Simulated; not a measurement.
Start of a relaxation of zinc blende GaAs, (111) cell, strained to GaP (held in plane at the lattice of GaP):

```
CELL_PARAMETERS angstrom
      3.89351     0.00000     0.00000
     -1.94675     3.37188     0.00000
      0.00000     0.00000    10.24258
ATOMIC_POSITIONS crystal
  Ga 0.00000 0.00000 0.00000
  As 0.00000 0.00000 0.25000
  Ga 0.33333 0.66667 0.33333
  As 0.33333 0.66667 0.58333
  Ga 0.66667 0.33333 0.66667
  As 0.66667 0.33333 0.91667
```

Computed with PBE (plane waves to 420 eV, PAW). Scalar-relativistic, without spin–orbit coupling. Its k-point mesh 9×9×3, Fermi–Dirac width 0.01 eV.

Held fixed: cell quantities a, b, angles; free forces relaxed under 0.01 eV/Å.

What does it relax into, and how much energy is released?

The energy falls by 0.059 eV, and the end has space group R3m, which the start had and the run cannot lower.

```
CELL_PARAMETERS angstrom
      3.89351     0.00000     0.00000
     -1.94675     3.37188     0.00000
      0.00000     0.00000    10.13387
ATOMIC_POSITIONS crystal
  Ga 0.00000 0.00000 0.00283
  As 0.00000 0.00000 0.24717
  Ga 0.33333 0.66667 0.33616
  As 0.33333 0.66667 0.58050
  Ga 0.66667 0.33333 0.66950
  As 0.66667 0.33333 0.91384
```
